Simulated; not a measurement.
CuCO₃ (Cm, No. 8; structure not from a measured cell), treated with PBEsol (PAW).

Run with plane-wave cutoff 500 eV, 10×10×14 k mesh (along the axes of the cell as run), Fermi–Dirac smearing 0.05 eV, spin-polarised start, scalar-relativistic PAW data made under PBE.

Computed at the level's own relaxed cell.

**Question.** Give the computed equilibrium volume per atom and magnetic moment (largest site, within a sphere).

**Answer.** 
- equilibrium volume per atom = 11.35 Å³/atom
- magnetic moment (largest site, within a sphere) = 0.52 μB

Note: the magnetic order was assumed ferromagnetic (one Cu per cell), not searched for or taken from measurement, and the state found is metallic; the relaxation could not lower the start's symmetry, so the cell can be a saddle point above a distorted one.

Moments are spin moments.

The computed numbers hold no vibrational or temperature effects.
